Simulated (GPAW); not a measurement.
GPAW 25.7.0, DFT, PBE, plane waves, PAW datasets of gpaw-data 1.0.1: diamond, atoms displaced, 2 atoms. Basis and mesh were picked for this test and aren't claimed converged.

```python
from ase import Atoms
from ase.parallel import parprint
from gpaw import GPAW

atoms = Atoms(
    'C2',
    cell=
    [[0.0000000, 1.7835000, 1.7835000],
     [1.7835000, 0.0000000, 1.7835000],
     [1.7835000, 1.7835000, 0.0000000]],
    scaled_positions=
    [[0.0095680, 0.0082650, 0.9958210],
     [0.2542810, 0.2429370, 0.2363070]],
    pbc=True)
atoms.calc = GPAW(
    mode={'name': 'pw', 'ecut': 500},
    xc='PBE',
    kpts={'size': [10, 10, 10], 'gamma': True},
    occupations={'name': 'fermi-dirac', 'width': 0.001},
    convergence={'density': 1e-05},
    maxiter=150,
    parallel={'kpt': 1, 'band': 1, 'domain': 4, 'sl_auto': False, 'augment_grids': True},
    txt='-')
parprint('free energy', atoms.get_potential_energy(force_consistent=True))
parprint('forces', atoms.get_forces().tolist())
```

```bash
OMP_NUM_THREADS=1 mpirun -np 4 gpaw python run.py
```

The program reports k-points after symmetry: 504, bands: 8, electrons: 8, plane waves: 302, coarse grid: 14*14*14, symmetry operations: 1.

Machine: one whole node, AMD EPYC (Zen 5), 96 cores on 1 socket, no SMT, 12 L3 cache groups.

On 4 ranks this takes 16 s. Times are wall-clock medians of two to five runs, from launch to exit, with nothing else on the machine. Unless noted, each process is bound to its own block of adjacent cores. The times hold for this build (conda-forge: Open MPI, OpenMP, OpenBLAS, FFTW, ScaLAPACK, ELPA). Scratch files lie in a memory file system.

Problem. Speed this job up; the result has to stay within 1.0 meV/atom in energy, 10 meV/Å in forces (largest component). Keep to 4 cores.

Solution. This is not unique; one that fits is going from parallel.kpt = 1, parallel.domain = 4 to parallel.kpt = 4, parallel.domain = 1, the fastest of the measured ones that keep the result.

```diff
-    parallel={'kpt': 1, 'band': 1, 'domain': 4, 'sl_auto': False, 'augment_grids': True},
+    parallel={'kpt': 4, 'band': 1, 'domain': 1, 'sl_auto': False, 'augment_grids': True},
```

Time: 16 s to 6.1 s (2.6× as fast). The largest move is in the band solver (Davidson, Orthonormalize): 12 s to 3.5 s. What the program resolved moves too: domains from 2 x 2 x 1 to 1 x 1 x 1. These two results differ by: energy under 0.001 meV/atom, forces (largest component) under 0.001 meV/Å. Others tried: parallel.kpt = 2, parallel.band = 2, parallel.domain = 1 (10 s); parallel.kpt = 2, parallel.domain = 2 (10 s); parallel.kpt = 1, parallel.band = 2, parallel.domain = 2 (18 s); parallel.kpt = 1, parallel.band = 4, parallel.domain = 1 (19 s).
